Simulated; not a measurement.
Start from a 16-atom supercell of AlN in the wurtzite structure (space group P6_3mc, No. 186; a = 3.107 Å, c = 4.978 Å) at its relaxed geometry.

Level of theory: Kohn–Sham DFT with the r2SCAN functional, run with PAW and 500 eV plane waves, no SOC.

Base values:

| Item | Result |
|---|---|
| Pressure | 0.0 GPa |
| Mean distance from the defect site to its nearest host atoms | 3.57 bohr |

It is then changed as follows: a neutral P on a N site, atoms relaxed at fixed cell, starting from a slightly rattled geometry.

Tabulated Pauling electronegativity and covalent radius: N 3.04, 0.71 Å; P 2.19, 1.07 Å.

Task: What happens to the pressure, mean distance from the defect site to its nearest host atoms and largest displacement of a host atom from its site in the perfect cell?

Result: The pressure goes from zero to 20.2 GPa; the mean distance from the defect site to its nearest host atoms increases by 0.515 bohr, from 3.57 bohr to 4.09 bohr; the largest displacement of a host atom from its site in the perfect cell comes out as 0.49 Å.

Other magnetic orders, which the real material may have, were not ruled out. The cell is small, so the values are those of an ordered compound at a high defect concentration; dilute-limit values will differ. Seeded moments were not kept for P on a N site. The defect cell is spin-polarised and ends with 0.0 μB.
